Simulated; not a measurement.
Consider TiC in the rock salt structure (space group Fm-3m, No. 225; relaxed with 0.1 eV smearing).

```
TiC
1.0
    0.00000     2.16425     2.16425
    2.16425     0.00000     2.16425
    2.16425     2.16425     0.00000
C Ti
1 1
Direct
  0.00000   0.00000   0.00000
  0.50000   0.50000   0.50000
```

Cartesian axes are those of the cell as printed.

Level of theory: Kohn–Sham DFT with the r2SCAN functional, run with PAW and 500 eV plane waves, no SOC, earlier PAW set.

For the base:

* **Pressure**: 0.0 GPa
* **Shortest interatomic distance**: 2.164 Å

One thing is altered: uniaxial strain ε_zz = −2.15 %, all other strain components held at zero; the atoms relax in the strained cell.

### Question
What does the calculation give for the pressure after the change?

### Answer
The pressure (mean of the normal stresses, compression positive) goes from zero to 6.2 GPa.

### Question
What does the calculation give for the energy relative to the base after the change?

### Answer
The energy increases by 8.4 meV/atom.

Whether these cells are dynamically stable was not tested. All final runs are without spin polarisation.
